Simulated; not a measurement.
# InSb under a change: biaxial strain +0.50 %, plane normal [001], relaxed out of plane

The reference is InSb in the zinc blende structure (space group F-43m, No. 216; a = 6.5189 Å). Axes: x, y, z lie along the cube axes.

One thing is altered: tensile biaxial strain of 0.50 % in the plane normal to [001], as in epitaxy on a mismatched substrate; the out-of-plane cell vector and the atoms relax.

Calculations: PBEsol, no spin-orbit coupling. Γ-centred 12×12×12 mesh, Fermi–Dirac width 0.05 eV.

The volume per atom grows by 0.15 Å³ (34.63 Å³ → 34.78 Å³) and the space group becomes I-4m2 (No. 119) (base: F-43m (No. 216)). The energy increases by 0.3 meV/atom and the bands that touch at Γ in the unstrained crystal split there by 0.05 eV. This opens no band gap: away from Γ along the in-plane cube axes, the lower band rises and the upper one falls, so that they meet. The out-of-plane strain amounts to -0.56 % (rough) and the mean in-plane stress (compression positive) comes out as -0.3 GPa (rough).

Cost of the whole job for the changed cell (relaxation, final SCF and bands): around 110 core-seconds (rough).

Without a gap, anisotropic stresses and small strain energies can depend on the k-mesh; only the 12×12×12 mesh was used for the values here. Spin-orbit coupling, missing from the scalar runs, can matter with Sb. Whether these cells are dynamically stable was not tested. All final runs are without spin polarisation. A zero or small gap of InSb can be the functional's error rather than a property of the material.
